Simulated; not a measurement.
# Ti, response to strain

Base system: Ti in the hcp (Mg type) structure (space group P6_3/mmc, No. 194; relaxed with 0.1 eV smearing).

```
CELL_PARAMETERS angstrom
      2.93978     0.00000     0.00000
     -1.46989     2.54592     0.00000
      0.00000     0.00000     4.65400
ATOMIC_POSITIONS crystal
  Ti 0.66667 0.33333 0.75000
  Ti 0.33333 0.66667 0.25000
```

Cartesian axes are those of the cell as printed.

Strains are applied to the cell and any free atomic positions relax.

Calculations: PBE (PAW; 420 eV plane waves; no spin-orbit coupling).

Notes on the quantities. energy relative to the base: free energy F.

| change | shortest interatomic distance | energy relative to the base |
|---|---|---|
| base | 2.880 Å | 0 meV/atom |
| tensor shear ε_xz = +0.29 % | 2.873 Å | +0.1 meV/atom |
| tensor shear ε_xz = +0.86 % | 2.860 Å | +0.6 meV/atom |
| tensor shear ε_xz = +1.14 % | 2.853 Å | +1.1 meV/atom |
| tensor shear ε_xz = +1.71 % | 2.840 Å | +2.5 meV/atom |
| tensor shear ε_xz = +2.00 % | 2.833 Å | +3.4 meV/atom |
| tensor shear ε_xz = +1.43 % | 2.846 Å | +1.8 meV/atom |
| tensor shear ε_xz = +0.57 % | 2.867 Å | +0.3 meV/atom |

No phonon test of stability was made. The final runs are not spin-polarised.
